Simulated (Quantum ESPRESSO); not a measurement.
# Several settings converged on Sc (P-3m1, 2 atoms in the cell)

```yaml
crystal:
  lattice:
    - [1.65996, -2.87514, 0.00000]
    - [1.65996, 2.87514, 0.00000]
    - [0.00000, 0.00000, 5.28581]
  atoms:
    - { symbol: Sc, position: [0.33333, 0.66667, 0.25946] }
    - { symbol: Sc, position: [0.66667, 0.33333, 0.75000] }
```

Base method: PBE, PseudoDojo standard norm-conserving (PBE) pseudopotentials (plane waves; Quantum ESPRESSO).

Base settings: ecutwfc = 80 Ry; occupations = smearing; smearing = fd; degauss = 0.0073499 Ry; potentials = {Sc: Sc.upf}; K_POINTS = automatic 4 4 2 0 0 0; conv_thr = 1e-10 Ry.

The count of work is k-points × plane waves × bands × iterations; it is no time. 

**The cutoff for other potential files**

Level: DFT, PBE, plane waves, PseudoDojo stringent norm-conserving (PBE) pseudopotentials.

The second cell is the first with its lattice scaled by 0.98.

The mesh stays at the base's, so the ladder's end is converged at best in this setting alone.

Only quantities that move along the ladder and can be compared are tabulated.

| ecutwfc | free energy less the last step's (meV/atom) | energy of the compressed cell less the first (meV/atom) | pressure (GPa) | largest difference of a force vector from the last step's (eV/Å) | count of work / last |
|---|---|---|---|---|---|
| 36 Ry | 2024.79 | 35.20 | -39.69 | 0.019 | 0.11 |
| 56 Ry | 89.54 | 9.60 | -4.77 | 0.008 | 0.16 |
| 68 Ry | 6.67 | 8.92 | -1.21 | 0.000 | 0.23 |
| 120 Ry | 0.14 | 9.12 | -0.73 | 0.000 | 0.61 |
| 160 Ry | 0.00 | 9.12 | -0.73 | 0.000 | 1.0 |

Coarsest ecutwfc that holds the pressure within 0.1 GPa of the last step, with all finer ones: 120 Ry; the step before is off by 0.48 GPa.

Coarsest ecutwfc that holds the free energy within 1 meV/atom of the last step, with all finer ones: 120 Ry; the step before is off by 6.7 meV/atom.

Coarsest ecutwfc that holds the forces within 0.01 eV/Å of the last step, with all finer ones: 56 Ry, at 0.16 of the last step's count of work; the step before is off by 0.019 eV/Å.

The energy difference between the two cells stays within 1 meV/atom of the last step's from 56 Ry on, the total only from 120 Ry on: much of the error is common to both cells and cancels.

At the lowest cutoff the pressure lies 39.0 GPa under the last step's, the usual sign of Pulay stress in an incomplete plane-wave basis.

**The density cutoff**

The mesh stays at the base's, so the ladder's end is converged at best in this setting alone.

Only quantities that move along the ladder and can be compared are tabulated.

```tsv
ecutrho	free energy less the last step's (meV/atom)	pressure (GPa)
160 Ry	-1.14	-0.62
240 Ry	-0.01	-0.75
320 Ry	-0.01	-0.75
400 Ry	0.00	-0.75
480 Ry	0.00	-0.75
640 Ry	0.00	-0.75
800 Ry	0.00	-0.75
960 Ry	0.00	-0.75
1280 Ry	0.00	-0.75
```

Coarsest ecutrho that holds the free energy within 0.5 meV/atom of the last step, with all finer ones: 240 Ry; the step before is off by 1.1 meV/atom.

Coarsest ecutrho that holds the pressure within 0.05 GPa of the last step, with all finer ones: 240 Ry; the step before is off by 0.13 GPa.

On the base run: the starting cell has typed, rounded lattice constants, without a prior relaxation at this level. Its lattice was rescaled by up to half a per cent. One atom was moved a little off its site on purpose. Without a gap this mesh is coarse (it stands for a supercell whose shortest vector is 11 Å).
